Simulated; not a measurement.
## Short convergence ladders for a (001) slab of K2PtC2 (cut from a parent of space group no. 164; 10 atoms in the cell)

```xyz
10
Lattice="5.1229 0.0000 0.0000 -2.5615 4.4366 0.0000 0.0000 0.0000 23.0931" Properties=species:S:1:pos:R:3 pbc="T T T"
K      0.0000     2.9577    10.3981
K      2.5615     1.4789     7.5161
Pt     0.0000     0.0000     8.9571
C      0.0000     0.0000    10.9142
C      0.0000     0.0000     7.0000
K      0.0000     2.9577    15.5771
K      2.5615     1.4789    12.6951
Pt     0.0000     0.0000    14.1361
C      0.0000     0.0000    16.0931
C      0.0000     0.0000    12.1790
```

Base method: LDA (PW92), default PAW files made with PBE (plane waves).

Base settings: basis.ecutwfc = 420 eV; kpoints.mp_grid.grid = 5 5 1; hamiltonian.xc = lda; hamiltonian.pseudopotentials = {kind: paw} (the program's default PAW files); scf.occupations.method = fermi_dirac; scf.occupations.width = 0.05 eV.

The count of work is k-points × plane waves × bands × iterations; it is no time. Core times come from one kind of shared machine, to one figure; runs under 30 s give none.

**The vacuum**

The mesh stays at the base's, so the ladder's end is converged at best in this setting alone.

Only quantities that move along the ladder and can be compared are tabulated.

```tsv
vacuum between outermost atoms (Å)	free energy less the last step's (meV/atom)	largest difference of a force vector from the last step's (eV/Å)	count of work / last
3.0	44.57	0.498	0.38
4.0	6.75	0.144	0.37
5.0	1.20	0.051	0.40
6.0	0.28	0.017	0.43
7.0	0.05	0.005	0.41
8.0	0.02	0.001	0.44
10.0	0.01	0.001	0.49
12.0	0.02	0.000	0.54
14.0	0.01	0.000	0.66
17.0	0.02	0.000	0.74
20.0	0.01	0.001	0.74
25.0	0.02	0.000	0.97
30.0	0.00	0.000	1.0
```

Smallest vacuum between outermost atoms (Å) that holds the forces within 0.02 eV/Å of the last step, with all finer ones: 6.0, at 0.43 of the last step's count of work; the step before is off by 0.051 eV/Å.

Smallest vacuum between outermost atoms (Å) that holds the free energy within 5 meV/atom of the last step, with all finer ones: 5.0, at 0.40 of the last step's count of work; the step before is off by 6.7 meV/atom.

**The plane-wave cutoff**

The mesh stays at the base's, so the ladder's end is converged at best in this setting alone.

Only quantities that move along the ladder and can be compared are tabulated.

```csv
basis.ecutwfc,free energy less the last step's (meV/atom),largest difference of a force vector from the last step's (eV/Å),count of work / last
210 eV,2234.45,0.673,0.12
250 eV,578.45,0.550,0.17
295 eV,119.60,0.329,0.21
355 eV,16.02,0.074,0.28
420 eV,2.19,0.008,0.40
505 eV,0.36,0.002,0.47
630 eV,0.15,0.001,0.66
840 eV,0.00,0.000,1.0
```

Coarsest basis.ecutwfc that holds the free energy within 5 meV/atom of the last step, with all finer ones: 420 eV, at 0.40 of the last step's count of work; the step before is off by 16 meV/atom.

Coarsest basis.ecutwfc that holds the forces within 0.01 eV/Å of the last step, with all finer ones: 420 eV, at 0.40 of the last step's count of work; the step before is off by 0.074 eV/Å.

**The depth of the relaxed slab**

On a (001) slab of K2PtC2 (cut from a parent of space group no. 164; 5 atoms in the cell), and deeper slabs.

In this ladder: relax = atoms; relax.f_tol = 0.02 eV/Å.

Surface energy = (E_slab − N e_bulk)/2A, with e_bulk from the bulk crystal on its finest mesh (303 k-points); errors per atom of slab and bulk, whose meshes differ, grow with N.

The mesh stays at the base's, so the ladder's end is converged at best in this setting alone.

Only quantities that move along the ladder and can be compared are tabulated.

```csv
atoms,surface energy (J/m²),relaxation steps,core time / last (rough)
5,2.626,5,–
15,2.855,7,0.4
20,2.863,7,0.7
25,2.864,7,1
```

Smallest size that holds the surface energy within 0.01 J/m² of the last step, with all finer ones: 15, at about 0.4 of the last step's time; the step before is off by 0.24 J/m².

On the base run: the starting cell comes from a database of computed structures (which also holds hypothetical and non-ambient phases and stackings), without a prior relaxation at this level. The slab is cut from that crystal through its C≡C bonds, so both faces end in bare carbon atoms, and the surface energy above includes the breaking of these strong bonds; it is not that of an easy cleavage. The faces of the base slab are unrelaxed. Its lattice was rescaled by up to half a per cent. Spin polarisation is off, so moments on the cut carbon ends weren't tried. In the base run, forces exceed 1 eV/Å.

Keys are those of the program.
